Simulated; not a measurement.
GaN (P6_3mc), r2SCAN, rigid bands: Condition of this run: functional r2SCAN on the same cell. band gap 2.35 eV, N_c = 2.04e18 cm⁻³ and N_v = 9.41e19 cm⁻³ at 300 K, conductivity masses along x (a = (3.18, 0.00, 0.00) Å; b = (-1.59, 2.76, 0.00) Å; c = (0.00, 0.00, 5.19) Å) of 0.200 mₑ (electrons) and 1.41 mₑ (holes). Take k_BT = 0.02585 eV.

**Question.** What thermal injection velocity √(2k_BT/πm) limits a ballistic channel along the direction named?

**Answer.** 1.20e7 cm/s for electrons and 4.53e6 cm/s for holes, a ratio of √(m_h/m_e) = 2.66, for dilute carriers.

**Question.** Find the intrinsic carrier density and the intrinsic Fermi level.

**Answer.** n_i = √(N_c N_v) exp(−E_g/2k_BT) = 1.39e19 × exp(−45.45) = 2.5e-1 cm⁻³. The level lies (k_BT/2) ln(N_v/N_c) = 50 meV from mid-gap (positive towards the conduction band). Each 0.1 eV added to the gap lowers n_i by a factor of 6.9.

**Question.** A film of it is 5 nm thick, with its normal along the direction named. Estimate the confinement energies in an infinite well.

**Answer.** ħ²π²/(2m t²) = 0.376 eV·nm²/(m/mₑ × t²) gives 75.2 meV for electrons and 10.7 meV for holes, so the gap would widen to about 2.44 eV. Finite barriers and nonparabolic bands lower this, and with several valleys or bands the heaviest mass along the normal sets the lowest level, not this average.

Rigid, parabolic bands with the computed gap; masses take one relaxation time for all states. Spin-orbit coupling is left out; where it splits the top of the valence band, N_v and the p-type Seebeck coefficient come out somewhat high without it. Geometry: cell and atoms relaxed with PBEsol.
